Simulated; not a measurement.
## Amorphous Ti10Si12O44

Preparation: random packing, a CHGNet melt and quench, and a DFT relaxation. O atoms were pushed apart under 1.9 Å during the dynamics, to hinder bonds among them. The hot cell started wider than the set density and was brought back towards it in steps. It is the lowest in DFT energy of 2 quenches. It is a model cell: composition and starting density were chosen by hand, and all elements were melted together. No dispersion term was used. It was annealed in between by ab initio MD, 161 steps of 2.0 fs from 1650 K.

Methods: PBE, scalar-relativistic without spin-orbit coupling; r2SCAN, scalar-relativistic without spin-orbit coupling. Geometry, pressure, stress and energy are those of the PBE run. Its sampling: a 2×2×2 Γ-centred mesh; Fermi-Dirac width 0.02 eV; no spin polarisation. Other functionals are single points at the zone centre (r2SCAN at 500 eV), free to take moments where seeds were set. At PBE the levels at both edges of the gap are localised (band-tail or defect states), and the nearest spread-out levels lie 3.8 eV apart at the zone centre.

- Number of atoms in the cell = 66
- Density (volume relaxed, without dispersion) = 2.66 g/cm³
- Volume per atom = 14.38 Å^3
- Pressure on a 2×2×2 Γ-centred mesh = 0.05 GPa
- Largest force and stress component on that mesh (the relaxation ran on the zone centre alone) = 0.06 eV/Å and 2.9 GPa
- Energy relative to alpha cristobalite + anatase TiO2 (lowest mix at this level among the phases computed, not always the ambient ones) = 0.123 eV/atom
- Gap between localised states on a 2×2×2 Γ-centred mesh (PBE) = 3.14 eV
- Gap between localised states at the zone centre (PBE) = 3.21 eV
- Gap between localised states at the zone centre (r2SCAN) = 3.59 eV

Bonds are counted up to Ti-Ti 3.12 Å, Ti-Si 2.78 Å, Ti-O 2.46 Å, Si-Si 2.60 Å, Si-O 1.90 Å, O-O 1.58 Å. Two cations that share two anions don't count as bonded, nor two that share one unless they lie closer than Ti-Ti 3.04 Å, Ti-Si 2.71 Å, Si-Si 2.38 Å.

```
Property                                                          Value
---------------------------------  ------------------------------------
Mean coordination of Ti by anions             4.20 (8 with 4, 2 with 5)
Mean coordination of Si by anions                      4.00 (12 with 4)
Mean coordination of O                       2.05 (42 with 2, 2 with 3)
Mean Si-O bond                     1.640 Å (spread 0.011 Å, 48 counted)
Mean Ti-O bond                     1.862 Å (spread 0.106 Å, 42 counted)
```

Its density started from a set value of 2.87 g/cm³. The quench (nominally 280 K/ps over its main leg) was far faster than any real one, so the model tends to hold more defects than a real film. A cell of this size samples the disorder only roughly. The volume was free in the relaxation, at fixed shape. Stress components on the final sampling reach 2.9 GPa.
